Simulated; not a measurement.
**A computed series for Ge3N4: response to strain**

Start from Ge3N4 (space group P6_3/m, No. 176; a = 8.129 Å, c = 3.114 Å). Axes: x lies along a and z along c of the hexagonal cell.

Strains are applied to the cell and any free atomic positions relax; under biaxial strain the out-of-plane vector relaxes too; under stress the whole cell relaxes.

Levels (PAW): PBE (420 eV, no SOC); PBEsol (420 eV, scalar-relativistic without spin-orbit coupling).

The base cell above is that of PBE; each level relaxes its own structures.

| case | shift of the gap caused by the change, PBE | shift of the gap caused by the change, PBEsol |
|---|---|---|
| biaxial strain −0.59 %, plane normal [001], relaxed out of plane | +0.12 eV | +0.12 eV |
| biaxial strain +0.75 %, plane normal [001], relaxed out of plane | -0.17 eV | -0.16 eV |
| uniaxial strain ε_xx = +0.66 % | -0.08 eV | -0.08 eV |
| uniaxial stress, 3 GPa compression along x | +0.07 eV | +0.07 eV |

The two levels differ by at most about 0.02 eV. They put the cases in the same order.

Stability under load was not tested beyond the relaxation.
